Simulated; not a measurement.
Consider SnSe2 in the CdI2 type structure (space group P-3m1, No. 164; a = 3.826 Å, c = 6.231 Å; layered, stacked along the Cartesian z axis). Axes: x lies along a and z along c of the hexagonal cell.

Calculations: r2SCAN+rVV10, no spin-orbit coupling. Band edges are the highest filled and lowest empty levels found on a 10 × 10 × 6 k-mesh and along high-symmetry lines, so their positions are only as fine as this sampling, and small gap changes may partly reflect it.

Base values:

| Quantity | Result |
|---|---|
| Gap character | indirect, K–Γ (71 % along) → k = (0, -1/2, 1/3) in the run's primitive reciprocal basis |
| Volume per atom | 26.33 Å³ |
| Band gap | 0.94 eV |

It is then changed as follows: uniaxial stress, 0.5 GPa tension along z; all other stress components relax to zero.

Task: Estimate the effect on the gap character, volume per atom, band gap and energy relative to the base.

Result: The gap character changes from indirect, K–Γ (71 % along) → k = (0, -1/2, 1/3) in the run's primitive reciprocal basis to indirect, k = (0, 0.100, -0.167) in the run's primitive reciprocal basis → k = (0, -1/2, 1/3) in the run's primitive reciprocal basis; the volume per atom increases by 0.50 Å³ (26.33 Å³ → 26.83 Å³); the band gap increases by 0.03 eV (0.94 eV → 0.97 eV); the energy rises by 0.9 meV/atom.

Load acts through the strain it causes; cell and atoms are relaxed under it. Stability under load was not tested beyond the relaxation.
